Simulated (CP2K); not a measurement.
## Short convergence ladders for LiI (I4mm, 2 atoms in the cell)

```
LiI
1.0
    4.27807     0.00000     0.00000
    2.13903     3.70491     0.00000
    2.13903     1.23497     3.49303
Li I
1 1
Cartesian
  0.03535   0.02041  -0.02887
  4.27807   2.46994   1.74651
```

Base method: PBE, GPW, DZVP-MOLOPT-SR-GTH basis, GTH-PBE potentials (GTH_POTENTIALS) in CP2K.

Base settings: CUTOFF = 400 Ry; REL_CUTOFF = 50 Ry; SMEAR/METHOD = FERMI_DIRAC; ELECTRONIC_TEMPERATURE = 580.23 K; KPOINTS/SCHEME = MONKHORST-PACK 3 3 3; XC_FUNCTIONAL = PBE; Li/BASIS_SET = DZVP-MOLOPT-SR-GTH-q3; Li/POTENTIAL = GTH-PBE-q3; I/BASIS_SET = DZVP-MOLOPT-SR-GTH-q7; I/POTENTIAL = GTH-PBE-q7.

Core times come from one kind of shared machine, to one figure; runs under 30 s give none.

**The setting rel cutoff**

The second cell is the first with its lattice scaled by 0.98.

The mesh stays at the base's, so the ladder's end is converged at best in this setting alone.

Only quantities that move along the ladder and can be compared are tabulated; the gap is left out on so coarse a mesh.

| REL_CUTOFF | free energy less the last step's (meV/atom) | energy of the compressed cell less the first (meV/atom) |
|---|---|---|
| 20 Ry | -2.25 | 16.34 |
| 30 Ry | -0.62 | 16.00 |
| 50 Ry | -0.01 | 15.80 |
| 100 Ry | 0.00 | 15.80 |

Coarsest REL_CUTOFF that holds the energy of the compressed cell less the first within 0.5 meV/atom of the last step, with all finer ones: 30 Ry; the step before is off by 0.54 meV/atom.

Coarsest REL_CUTOFF that holds the free energy within 1 meV/atom of the last step, with all finer ones: 30 Ry; the step before is off by 2.3 meV/atom.

The energy difference between the two cells stays within 1 meV/atom of the last step's from 20 Ry on, the total only from 30 Ry on: much of the error is common to both cells and cancels.

**The relaxed cell against the cutoff**

On LiI (Fm-3m, 2 atoms in the cell): atoms on their sites.

In this ladder: EXTRAPOLATION = USE_GUESS; MAX_FORCE = 0.00039; RMS_FORCE = 0.00026; EXTERNAL_PRESSURE = 0 GPa.

The mesh stays at the base's, so the ladder's end is converged at best in this setting alone.

Only quantities that move along the ladder and can be compared are tabulated; the gap is left out on so coarse a mesh.

```csv
CUTOFF,relaxed volume (Å³/atom),relaxation steps,core time / last (rough)
200 Ry,29.117,15,1
240 Ry,29.018,15,0.8
280 Ry,29.020,14,0.9
340 Ry,28.774,12,0.6
400 Ry,28.754,7,0.6
480 Ry,28.749,7,0.5
600 Ry,28.749,7,0.7
800 Ry,28.749,7,1
```

Coarsest CUTOFF that holds the relaxed volume within 0.029 Å³/atom of the last step, with all finer ones: 340 Ry; the step before is off by 0.27 Å³/atom.

At the lowest cutoff the cell relaxes to a volume 1.3 % larger than at the highest.

On the base run: the starting cell has typed, rounded lattice constants, without a prior relaxation at this level. Its lattice was rescaled by up to half a per cent. One atom was moved a little off its site on purpose. Values carry the incompleteness of an atom-centred basis.

Left out of this page: 1 run of the series unsound by tests on forces, stress, charge or solver warnings; 3 runs of the series outside the window shown, repeating another row's setting, or not comparable.
